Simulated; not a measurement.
Subject: the energy of one form of Ti over another. The value is E(A) − E(B), in meV per atom.

A: Ti (P6/mmm), 3 atoms in the cell; this is a cell from a database of computed structures that this text hasn't matched to a measured one; spin state with PBE: run without spin, k-point mesh 22×18×18 on the run's own vectors.
```
Ti
1.0
    0.00000     0.00000     2.83295
    4.58091     0.00000     0.00000
   -2.29045     3.96718     0.00000
Ti
3
Cartesian
  0.00000   0.00000   0.00000
  0.00000   2.64479   1.41647
  2.29045   1.32239   1.41647
```

B: Ti (hcp, P6₃/mmc), 2 atoms in the cell; spin state with PBE: run without spin, k-point mesh 24×24×14 on the run's own vectors.
```
CELL_PARAMETERS angstrom
      2.93985     0.00000     0.00000
     -1.46993     2.54599     0.00000
      0.00000     0.00000     4.65379
ATOMIC_POSITIONS crystal
  Ti 0.33333 0.66667 0.25000
  Ti 0.66667 0.33333 0.75000
```

Computed with an electronic-structure code (plane waves, PAW), the program's default PAW set, cutoff 420 eV. The structures are at rest with PBE. Neutral cells; Fermi-Dirac smearing of at most 0.10 eV in the solids, energies taken to zero width. A dispersion term (D3(BJ), or D4 for r2SCAN) was computed beside these levels and is taken off wherever the name lacks it. No zero-point or thermal terms.

Question: Give the value at the level PBE.

Answer: -5 meV/atom for A less B, so Ti (P6/mmm) (A) lies lower.

The program is an electronic-structure code.
